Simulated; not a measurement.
A junction of Si and ZnS (zinc blende or diamond type) with the (110) plane, the lattice of Si, an extra in-plane strain of -1 %, plain interfaces has a valence offset of -1.75 eV and a conduction offset of +0.46 eV (ZnS less Si; cell of 7/7 layers).

Plane-wave PAW runs of the program at 420 eV without spin–orbit coupling: superlattices relaxed at PBE give the line-up of the potential, and HSE06 the edges of the strained bulks, on coarser meshes and at the points of PBE's edges. Conduction edges are the lowest valleys, and lattices are PBE's, which mostly lie over measured ones. Materials are held in the type named, stable or not, and perovskites are cubic and untilted by symmetry.

The pair is picked from cases where an offset moves by 0.05 eV or more; larger jumps than 0.2 eV per 1 % of strain, or 0.6 eV, are left out as doubtful line-ups.

How do they change on going to an extra in-plane strain of -2 %, all else kept?

The valence offset stays within 0.05 eV, at -1.79 eV, and the conduction offset moves by +0.17 eV to +0.63 eV.
